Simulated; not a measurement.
Ru interstitial started as a split pair with Ru in hcp Ru

Level of theory: PBE, PAW (plane waves to 420 eV). Set-up: 48-site cell; 4×4×4 shifted k-points; start: split with Ru along <001>; finite-size errors of tenths of an eV; the relaxation kept the symmetry of the starting site; relaxed from one start, so a lower configuration may exist; flagged in the runs: a host that isn't quite at rest in this cell.

Neighbours after relaxation, in Å: of the emptied site: Ru 1.08, Ru 1.08; of the Ru atom: Ru 2.16, Ru 2.28, Ru 2.29, Ru 2.29; of the Ru atom: Ru 2.16, Ru 2.28, Ru 2.29, Ru 2.29.

Formation energies E_f are those of the neutral cell. Chemical conditions: host crystal and elements as references (Δμ(Ru) = 0.00 eV; only phases computed here count, gases as isolated molecules at 0 K). Reference phases: Ru: hcp Ru.

The name describes the start; the neighbours show where the added atom ended.

| charge | moment (μB) | largest move of the atoms outside the split pair off their lattice sites (Å) | E_f, host crystal and elements as references (eV) |
|---|---|---|---|
| 0 | not spin-polarised | 0.43 | about 9 |

Flagged in the runs: a host that isn't quite at rest in this cell.
